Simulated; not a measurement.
Consider CsPbBr₃ in the cubic perovskite structure (space group Pm-3m, No. 221; a = 5.872 Å).

Levels (PAW): PBEsol (420 eV, spin-orbit coupling left out); r2SCAN (500 eV, spin-orbit coupling left out).

Its gap is 1.43 eV with PBEsol and 1.89 eV with r2SCAN.

Modification: every Br is replaced by Cl; the structure is relaxed again.

With PBEsol the gap becomes 1.83 eV.

Problem. If the r2SCAN correction stayed the same, what would the r2SCAN gap be, and what does the r2SCAN run give?

Solution. A rigid correction of +0.46 eV gives 2.29 eV. The r2SCAN run gives 2.33 eV, so the correction itself changes by +0.04 eV.

Single points use the geometry relaxed with PBEsol. With Pb present, leaving out spin-orbit coupling can change the band edges. Whether these cells are dynamically stable was not tested. Many cubic perovskites are stable only at high temperature; tilts and polar distortions were not tested. This is not the structure that CsPbCl3 has at room temperature and ambient pressure. This is not the structure that CsPbBr3 has at room temperature and ambient pressure.
